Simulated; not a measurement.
## ZnS (P6₃mc, No. 186, 12 atoms in the cell; start COD 9013162; wurtzite-6H, a stacking polytype): properties by level of theory

```
level (code)         lattice parameter a (Å)  c axis length (Å)  cohesive energy (eV/atom)
-------------------  -----------------------  -----------------  -------------------------
LDA                           3.742             18.374                       3.72
PBE                           3.848             18.876                       2.90
PBEsol                        3.786             18.578                       3.30
PBE-D3(BJ)                    3.799             18.649                       3.21
r²SCAN                        3.810             18.695                       3.19
```

Caveats: the relaxation could not lower the start's symmetry, so the cell can be a saddle point above a distorted one (LDA, PBE, PBEsol, PBE-D3(BJ), r²SCAN). The program's density-functional and Hartree–Fock values are scalar-relativistic unless marked +SOC, with PAW data made under PBE.

Free atoms are spin-polarised, in the lowest state found; at levels without +SOC their spin–orbit coupling is left out.

The computed numbers hold no vibrational or temperature effects.

The program is an electronic-structure code.
